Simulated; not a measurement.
**AgBr: pressure series**

Take AgBr in the rock salt structure (space group Fm-3m, No. 225) as the base.

```
CELL_PARAMETERS angstrom
      0.00000     2.92043     2.92043
      2.92043     0.00000     2.92043
      2.92043     2.92043     0.00000
ATOMIC_POSITIONS crystal
  Br 0.00000 0.00000 0.00000
  Ag 0.50000 0.50000 0.50000
```

Cell and atoms are relaxed at each pressure.

Calculations: PBE (PAW; 420 eV plane waves; spin-orbit coupling left out).

| variant | electron mass | density | band gap |
|---|---|---|---|
| base | 0.19 mₑ (at Γ) | 6.26 g/cm³ | 0.69 eV |
| pressure −2 GPa | 0.20 mₑ (at Γ) | 5.89 g/cm³ | 0.72 eV |
| pressure −1 GPa | 0.20 mₑ (at Γ) | 6.09 g/cm³ | 0.70 eV |
| pressure 3 GPa | 0.19 mₑ (at Γ) | 6.68 g/cm³ | 0.67 eV |
| pressure 7 GPa | 0.19 mₑ (at Γ) | 7.12 g/cm³ | 0.67 eV |
| pressure 15 GPa | 0.19 mₑ (at Γ) | 7.77 g/cm³ | 0.71 eV |
| pressure 30 GPa | 0.19 mₑ (at Γ) | ___ | ___ |
| pressure 50 GPa | 0.53 mₑ along k, 0.25 mₑ across (at X) | 9.53 g/cm³ | 0.60 eV |
| pressure 75 GPa | 0.59 mₑ along k, 0.24 mₑ across | 10.38 g/cm³ | 0.33 eV |
| pressure 100 GPa | 0.65 mₑ along k, 0.23 mₑ across (at X) | 11.07 g/cm³ | 0.12 eV |

Task: Some entries are withheld; estimate them.

Result: 
- pressure 30 GPa, density: 8.66 g/cm³
- pressure 30 GPa, band gap: 0.84 eV

Load acts through the strain it causes; cell and atoms are relaxed under it. Effective masses come from finite differences of ±0.01 Å⁻¹. Along k means along the line from Γ to the band edge. Whether these cells are dynamically stable was not tested. Competing high-pressure phases were not computed. A zero or small gap of AgBr under pressure 100 GPa can be the functional's error rather than a property of the material.
